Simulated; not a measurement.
Defect: F vacancy in RbAlF4 (P4/mmm), charge state +1. The step: one F atom jumps into the vacancy from a nearby F site (strongly reconstructed ends); the atom moves 2.74 Å along (0.52, -0.52, 0.04) of the unit cell; at the start one F stands and one F stands off the lattice site; at the end one F stands and one F stands off the lattice site; the moving atom starts with neighbours Al at 1.83, Al at 1.89 Å and ends with Al at 1.83, Al at 1.89 Å. A PBE band (plane-wave PAW, the Γ point alone, 108 host sites, 71 SCF runs with any check of the saddle's order, static, no finite-size correction) gives a forward barrier of 0.53 eV. The saddle point's order was not checked, and it lies on a symmetry element of the cell, where a band can be held. The charge state is imposed; whether it is stable for some Fermi level was not computed. Forms of the defect that were not tried may lie lower.

Single points at the band's start and saddle point can refine it. Rough cost of one point, in units of the band's mean SCF on the same machine:

```
Level                                             Cost of one point
------------------------------------------------  -----------------
PBE, a 2×2×2 k-point mesh shifted by half a step            about 6
r2SCAN at 500 eV, the Γ point alone                         under 2
```

Question: Which of these move the barrier by more than 0.1 eV, and how far does each move it?

Answer: Not one does. PBE, a 2×2×2 k-point mesh shifted by half a step: 0.00 eV; r2SCAN at 500 eV, the Γ point alone: +0.04 eV. Each functional is compared with PBE at the same k-points.

The program is an electronic-structure code.
